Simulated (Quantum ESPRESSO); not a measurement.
Output of a Quantum ESPRESSO run (abridged):

```
     file Mg.pbe-n-kjpaw_psl.0.3.0.UPF: wavefunction(s)  3S renormalized

     Message from routine setup:
     using ibrav=0 with symmetry is DISCOURAGED, use correct ibrav instead
     G-vector sticks info
     --------------------
     sticks:   dense  smooth     PW     G-vecs:    dense   smooth      PW
     Sum        4315    2161    595               354333   125247   18087

     bravais-lattice index     =            0
     lattice parameter (alat)  =      12.5219  a.u.
     unit-cell volume          =    2622.5451 (a.u.)^3
     number of atoms/cell      =           16
     number of atomic types    =            3
     number of electrons       =        50.00
     number of Kohn-Sham states=           30
     kinetic-energy cutoff     =      50.0000  Ry
     charge density cutoff     =     400.0000  Ry
     scf convergence threshold =      1.0E-10
     mixing beta               =       0.5000
     number of iterations used =            8  plain     mixing
     Exchange-correlation= PBESOL
                           (   1   4  10   8   0   0   0)

     crystal axes: (cart. coord. in units of alat)
               a(1) = (   1.000000   0.000000   0.000000 )
               a(2) = (  -0.500000   0.866025   0.000000 )
               a(3) = (   0.000000   0.000000   1.542363 )

     reciprocal axes: (cart. coord. in units 2 pi/alat)
               b(1) = (  1.000000  0.577350 -0.000000 )
               b(2) = (  0.000000  1.154701  0.000000 )
               b(3) = (  0.000000 -0.000000  0.648356 )

     ./La.GGA-PBE-paw-v1.0.UPF
     Pseudo is Projector augmented-wave + core cor, Zval = 11.0
     Shape of augmentation charge: BESSEL
     Using radial grid of 1101 points,  8 beta functions with:
     Q(r) pseudized with 0 coefficients

     ./Y_pbe_v1.uspp.F.UPF
     Pseudo is Ultrasoft + core correction, Zval = 11.0
     Using radial grid of  885 points,  6 beta functions with:
   [... lines left out ...]
        k(    3) = (   0.0000000   0.1924501   0.0000000), wk =   0.1111111
        k(    4) = (   0.0000000   0.1924501   0.2161186), wk =   0.2222222
        k(    5) = (   0.0000000   0.3849002   0.0000000), wk =   0.1111111
        k(    6) = (   0.0000000   0.3849002   0.2161186), wk =   0.2222222
        k(    7) = (   0.0000000  -0.5773503   0.0000000), wk =   0.0555556
        k(    8) = (   0.0000000  -0.5773503   0.2161186), wk =   0.1111111
        k(    9) = (   0.1666667   0.2886751   0.0000000), wk =   0.1111111
        k(   10) = (   0.1666667   0.2886751   0.2161186), wk =   0.2222222
        k(   11) = (   0.1666667   0.4811252   0.0000000), wk =   0.2222222
        k(   12) = (   0.1666667   0.4811252   0.2161186), wk =   0.4444444
        k(   13) = (   0.3333333   0.5773503   0.0000000), wk =   0.0370370
        k(   14) = (   0.3333333   0.5773503   0.2161186), wk =   0.0740741

     Dense  grid:   354333 G-vectors     FFT dimensions: (  80,  80, 125)

     Smooth grid:   125247 G-vectors     FFT dimensions: (  60,  60,  90)

     Initial potential from superposition of free atoms

     starting charge      49.9741, renormalised to      50.0000

     negative rho (up, down):  4.349E-02 0.000E+00
     Self-consistent Calculation

     iteration #  1     ecut=    50.00 Ry     beta= 0.50
     Davidson diagonalization with overlap
     ethr =  1.00E-02,  avg # of iterations =  2.0

     negative rho (up, down):  4.276E-02 0.000E+00

     total energy              =    -996.65494471 Ry
     estimated scf accuracy    <       1.47532268 Ry

     iteration #  2     ecut=    50.00 Ry     beta= 0.50
     Davidson diagonalization with overlap
     ethr =  2.95E-03,  avg # of iterations =  7.6

     negative rho (up, down):  4.251E-02 0.000E+00

     total energy              =    -996.83127232 Ry
     estimated scf accuracy    <       7.68436285 Ry

     iteration #  3     ecut=    50.00 Ry     beta= 0.50
     Davidson diagonalization with overlap
     ethr =  2.95E-03,  avg # of iterations =  4.8

     negative rho (up, down):  4.264E-02 0.000E+00

     total energy              =    -997.39177798 Ry
     estimated scf accuracy    <       1.74218162 Ry

   [... 14 blocks of this kind left out ...]

     iteration # 18     ecut=    50.00 Ry     beta= 0.50
     Davidson diagonalization with overlap
     c_bands:  2 eigenvalues not converged
     c_bands:  1 eigenvalues not converged
     ethr =  2.92E-12,  avg # of iterations = 16.7

     negative rho (up, down):  4.311E-02 0.000E+00

     total energy              =    -997.54551050 Ry
     estimated scf accuracy    <          2.0E-09 Ry

     iteration # 19     ecut=    50.00 Ry     beta= 0.50
     Davidson diagonalization with overlap
     ethr =  2.92E-12,  avg # of iterations =  3.1

     negative rho (up, down):  4.311E-02 0.000E+00
     End of self-consistent calculation

          k = 0.0000 0.0000 0.0000 ( 15637 PWs)   bands (ev):

   -37.9421 -27.8715 -18.0331 -17.9752 -17.9752 -11.7146 -11.6422 -11.6422
    -1.7475  -0.3098  -0.1790   2.1265   2.1265   2.4869   2.5715   3.2262
     3.2262   3.2609   3.2609   3.3465   3.3465   3.5850   3.5850   3.6719
     3.7202   4.0143   4.3149   4.6471   4.9619   4.9620

          k = 0.0000 0.0000 0.2161 ( 15656 PWs)   bands (ev):

   -37.9421 -27.8715 -18.0330 -17.9752 -17.9752 -11.7146 -11.6422 -11.6422
    -1.5777  -1.0584   0.8365   2.0717   2.2723   2.2723   2.6441   2.7202
     2.7202   3.0906   3.1221   3.1221   3.2457   3.4363   3.4363   3.8711
     4.4123   4.4123   4.8690   4.8690   4.9790   5.2586

   [... 12 blocks of this kind left out ...]

     the Fermi energy is     4.7391 ev

!    total energy              =    -997.54551050 Ry
     estimated scf accuracy    <          4.2E-11 Ry
     smearing contrib. (-TS)   =      -0.00431681 Ry
     internal energy E=F+TS    =    -997.54119369 Ry

     The total energy is F=E-TS. E is the sum of the following terms:
     one-electron contribution =     -56.68143527 Ry
     hartree contribution      =      43.55955978 Ry
     xc contribution           =     -52.55358988 Ry
     ewald contribution        =    -113.96699698 Ry
     one-center paw contrib.   =    -817.89873135 Ry

     convergence has been achieved in  19 iterations

     negative rho (up, down):  4.311E-02 0.000E+00

     Forces acting on atoms (cartesian axes, Ry/au):

     atom    1 type  1   force =     0.00000000   -0.00000000    0.00000000
     atom    2 type  2   force =     0.00000000   -0.00000000    0.00000000
     atom    3 type  3   force =     0.00052797    0.00030482    0.00000000
     atom    4 type  3   force =     0.00000000   -0.00060965    0.00000000
     atom    5 type  3   force =    -0.00052797    0.00030482    0.00000000
     atom    6 type  3   force =     0.00287830    0.00166179    0.00000000
     atom    7 type  3   force =     0.00000000   -0.00332358    0.00000000
     atom    8 type  3   force =    -0.00287830    0.00166179    0.00000000
     atom    9 type  3   force =    -0.00016251    0.00009383   -0.00181363
     atom   10 type  3   force =     0.00016251    0.00009383    0.00181363
     atom   11 type  3   force =     0.00000000   -0.00018765   -0.00181363
     atom   12 type  3   force =    -0.00016251    0.00009383    0.00181363
     atom   13 type  3   force =     0.00016251    0.00009383   -0.00181363
     atom   14 type  3   force =    -0.00000000   -0.00018765    0.00181363
     atom   15 type  3   force =     0.00000000   -0.00000000    0.00083427
     atom   16 type  3   force =     0.00000000   -0.00000000   -0.00083427

     Total force =     0.007456     Total SCF correction =     0.000003

     negative rho (up, down):  4.311E-02 0.000E+00
          total   stress  (Ry/bohr**3)                   (kbar)     P=        2.80
   0.00000210   0.00000000  -0.00000000            0.31        0.00       -0.00
   0.00000000   0.00000210   0.00000000            0.00        0.31        0.00
  -0.00000000   0.00000000   0.00005284           -0.00        0.00        7.77

   JOB DONE.
```

Write an input that gives this output.

Other spellings and defaults could give the same log, and not every line can be read from it. The input that was run (DFT, PBEsol, plane waves, SSSP 1.1.2 efficiency (PBE) pseudopotentials):

```fortran
&control
  calculation = 'scf',
  outdir = './work',
  pseudo_dir = './',
  tprnfor = .true.,
  tstress = .true.,
/
&system
  ibrav = 0,
  celldm(1) = 12.5218525937,
  nat = 16,
  ntyp = 3,
  ecutwfc = 50,
  ecutrho = 400,
  occupations = 'smearing',
  smearing = 'gauss',
  degauss = 0.0073499,
  input_dft = 'pbesol',
/
&electrons
  conv_thr = 1.0d-10,
  mixing_beta = 0.5,
/
ATOMIC_SPECIES
La   138.9055  La.GGA-PBE-paw-v1.0.UPF
Y     88.9058  Y_pbe_v1.uspp.F.UPF
Mg    24.3050  Mg.pbe-n-kjpaw_psl.0.3.0.UPF
ATOMIC_POSITIONS alat
La    0.0000000000    0.0000000000    0.7711814544
Y     0.0000000000    0.0000000000    0.0000000000
Mg   -0.2463550000    0.4351171436    0.0000000000
Mg    0.0000000000    0.8618165203    0.0000000000
Mg    0.2463550000    0.4351171436    0.0000000000
Mg   -0.2451775000    0.4357969736    0.7711814544
Mg    0.0000000000    0.8604568604    0.7711814544
Mg    0.2451775000    0.4357969736    0.7711814544
Mg   -0.2435150000    0.7179437200    0.3821049870
Mg    0.2435150000    0.7179437200    1.1602579217
Mg    0.0000000000    0.2961633676    0.3821049870
Mg   -0.2435150000    0.7179437200    1.1602579217
Mg    0.2435150000    0.7179437200    0.3821049870
Mg    0.0000000000    0.2961633676    1.1602579217
Mg    0.5000000000    0.2886751346    0.3878271534
Mg    0.5000000000    0.2886751346    1.1545357553
K_POINTS automatic
6 6 3  0 0 0
CELL_PARAMETERS alat
   1.0000000000     0.0000000000     0.0000000000
  -0.5000000000     0.8660254038     0.0000000000
   0.0000000000     0.0000000000     1.5423629087
```

The starting cell comes from a database of computed structures (which also holds hypothetical and non-ambient phases and stackings), without a prior relaxation at this level. Its lattice was rescaled by a random factor within 2.5 % of one.
